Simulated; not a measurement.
The parent structure is TaO2 in the rutile structure (space group P4_2/mnm, No. 136; a = 4.962 Å, c = 2.854 Å; a model cell, its experimental status unchecked).

All numbers come from DFT with r2SCAN, PAW potentials and a 500 eV plane-wave cutoff, without spin-orbit coupling.

For the base:

Shortest interatomic distance: 2.002 Å
Largest site moment: 0.0 μB (by construction, as the run has no spin polarisation)
Magnetic state: not spin-polarised
Density: 10.06 g/cm³

It is then changed as follows: F takes the place of O on all its sites; the structure is relaxed again.

Q: What happens to the shortest interatomic distance?

A: The shortest interatomic distance goes up by 0.188 Å, from 2.002 Å to 2.190 Å.

Q: Predict the new largest site moment.

A: The largest site moment goes from zero to 0.5 μB.

Q: What does the calculation give for the magnetic state after the change?

A: The magnetic state goes from not spin-polarised to ferromagnetic.

Q: Estimate the effect on the density.

A: The density drops by 1.33 g/cm³ to 8.73 g/cm³.

The magnetic state is the one reached from the starting moments; the real material's order can differ, and small cells can't hold many antiferromagnetic ones. Whether these cells are dynamically stable was not tested. As relaxed here, TaF2 is a hypothetical phase, not in the database extracts checked. No Hubbard U is applied, and correlation can decide whether such a compound is a metal. Spin-polarised in the final run: TaF2; the other runs are not. TaF2 kept the rutile space group and six-fold coordinated Ta on relaxing, but its cell grew along a and shrank along c.
